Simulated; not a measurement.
Starting structure for Cu on the 1x1 (110) surface of rutile TiO2 (cut with top plane O), one in a 2x1 cell, started at the site 'over Ti at depth 1.1 Å'.

Host crystal: rutile TiO2, with a band gap (PBE, scalar-relativistic without spin-orbit coupling).

```xyz
49
Lattice="5.9276 0.0000 0.0000 0.0000 6.5669 0.0000 0.0000 0.0000 31.5000" Properties=species:S:1:pos:R:3 pbc="T T T"
O      0.0000     0.0000     9.4086
O      2.9638     0.0000     9.4086
O      1.4819     4.5210    10.6043
O      4.4457     4.5210    10.6043
O      1.4819     2.0459    10.6043
O      4.4457     2.0459    10.6043
Ti     0.0000     3.2834    10.9718
Ti     2.9638     3.2834    10.9718
Ti     1.4819     0.0000    10.4724
Ti     4.4457     0.0000    10.4724
O      0.0000     0.0000    11.9874
O      2.9638     0.0000    11.9874
O      0.0000     3.2834    12.7686
O      2.9638     3.2834    12.7686
O      1.4819     1.2866    14.0409
O      4.4457     1.2866    14.0409
O      1.4819     5.2803    14.0409
O      4.4457     5.2803    14.0409
Ti     0.0000     0.0000    13.8008
Ti     2.9638     0.0000    13.8008
Ti     1.4819     3.2834    14.2264
Ti     4.4457     3.2834    14.2264
O      0.0000     3.2834    15.3565
O      2.9638     3.2834    15.3565
O      0.0000     0.0000    16.1435
O      2.9638     0.0000    16.1435
O      1.4819     4.5700    17.4591
O      4.4457     4.5700    17.4591
O      1.4819     1.9969    17.4591
O      4.4457     1.9969    17.4591
Ti     0.0000     3.2834    17.6992
Ti     2.9638     3.2834    17.6992
Ti     1.4819     0.0000    17.2736
Ti     4.4457     0.0000    17.2736
O      0.0000     0.0000    18.7314
O      2.9638     0.0000    18.7314
O      0.0000     3.2834    19.5126
O      2.9638     3.2834    19.5126
O      1.4819     1.2376    20.8957
O      4.4457     1.2376    20.8957
O      1.4819     5.3293    20.8957
O      4.4457     5.3293    20.8957
Ti     0.0000     0.0000    20.5282
Ti     2.9638     0.0000    20.5282
Ti     1.4819     3.2834    21.0276
Ti     4.4457     3.2834    21.0276
O      0.0000     3.2834    22.0913
O      2.9638     3.2834    22.0913
Cu     1.4819     3.2834    24.0313
```

Method: PBE (plane waves to 420 eV, PAW).

Set-up: 49 atoms, 12.7 Å thick at the start under the adsorbate; mesh 4x3x1; 0.01 eV smearing; dipole correction on; 24 atoms held, the rest relaxed; held to the start's symmetry, so lower structures may exist; spin-polarised, no spin-orbit, no U, no dispersion correction. Held atoms (counted from 1): 1, 2, 3, 4, 5, 6, 7, 8, 9, 10, 11, 12, 13, 14, 15, 16, 17, 18, 19, 20, 21, 22, 23, 24.

Q: Which atoms move most when this structure relaxes, how far, and what energy is gained?

A: the energy falls by 0.81 eV. The run ends with a moment of 0.7 μB a cell, a value that depends on the mesh. At the end it is bonded to 2 O + Ti. In PBE it is, or lies within 0.03 eV of, the lowest of the starts that converged. Moves over a fifth of the largest (Å, atoms counted from 1):

```tsv
atom	Δx	Δy	Δz
Cu49	0.00	0.00	-0.84
Ti45	0.00	0.00	-0.36
```

Path of the relaxation:

| step | E − E_final (eV) | largest force component (eV/Å) |
|---|---|---|
| 1 | 0.806 | 1.311 |
| 3 | 0.504 | 0.942 |
| 4 | 0.402 | 0.878 |
| 6 | 0.068 | 0.302 |
| 7 | 0.046 | 0.452 |
| 9 | 0.009 | 0.293 |
| 10 | 0.002 | 0.125 |
| 12 | 0.000 | 0.018 |
